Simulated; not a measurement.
```
CELL_PARAMETERS angstrom
      3.43743     0.00000     0.00000
     -1.71871     2.97690     0.00000
      0.00000     0.00000    27.82000
ATOMIC_POSITIONS crystal
  Se 0.66667 0.33333 0.32539
  Ta 0.33333 0.66667 0.38594
  Se 0.66667 0.33333 0.44607
  Se 0.33333 0.66667 0.55393
  Ta 0.66667 0.33333 0.61406
  Se 0.33333 0.66667 0.67461
```

Methods: PBE+D3(BJ) (plane waves to 420 eV, PAW); PBE (plane waves to 420 eV, PAW); r2SCAN (plane waves to 500 eV, PAW). Geometries and values that name no level are of the first. Scalar-relativistic, without spin–orbit coupling; the runs are not spin-polarised. Its k-point mesh 15×15×1, Fermi–Dirac width 0.05 eV. A dipole correction is on.

Task: Name the layers and their stacking, and give its binding.

Result: 2 layers of TaSe2, started at antiparallel, no shift (TaSe2 trigonal-prismatic (1H); facing atoms over hollows or bridges).
| Quantity | Value |
|---|---|
| step of the vacuum level across the stack (top less bottom) | 0.00 eV |
| interaction energy of the frozen layers | -33.8 meV/Å² |
| interaction energy without the D3 term at this geometry | +3.9 meV/Å² |
| interaction energy at r2SCAN, without a dispersion term, at this geometry | -2.6 meV/Å² |
| spacing and interaction energy when relaxed at plain PBE (a flat surface, so the spacing is loose) | 3.8 Å and -1.2 meV/Å² |
| work functions of the lower and upper faces | 5.40 and 5.40 eV |
